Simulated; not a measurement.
# AlN: response to strain

Start from AlN in the rock salt structure (space group Fm-3m, No. 225; a model cell, its experimental status unchecked).

```
CELL_PARAMETERS angstrom
      0.00000     2.03528     2.03528
      2.03528     0.00000     2.03528
      2.03528     2.03528     0.00000
ATOMIC_POSITIONS crystal
  Al 0.50000 0.50000 0.50000
  N  0.00000 0.00000 0.00000
```

Cartesian axes are those of the cell as printed.

Strains are applied to the cell and any free atomic positions relax; under biaxial strain the out-of-plane vector relaxes too; under stress the whole cell relaxes.

Calculations: DFT with PBE, PAW potentials and a 420 eV plane-wave cutoff, scalar-relativistic without spin-orbit coupling.

Notes on the quantities. energy relative to the base: free energy F.

| change | band gap | shortest interatomic distance | energy relative to the base | smallest direct gap |
|---|---|---|---|---|
| base | 4.44 eV | 2.035 Å | 0 meV/atom | 5.38 eV |
| biaxial strain −0.95 %, plane normal [001], relaxed out of plane | 4.41 eV | 2.016 Å | +2.3 meV/atom | 5.46 eV |
| uniaxial stress, 5 GPa tension along x | 4.21 eV | 2.026 Å | +2.3 meV/atom | 5.17 eV |
| uniaxial stress, 2 GPa tension along z | 4.35 eV | 2.032 Å | +0.3 meV/atom | 5.30 eV |

Beyond what the load breaks, stability against distortions was not tested. The base started in Pnma and relaxed to Fm-3m at this level. This is not the structure that AlN has at room temperature and ambient pressure.
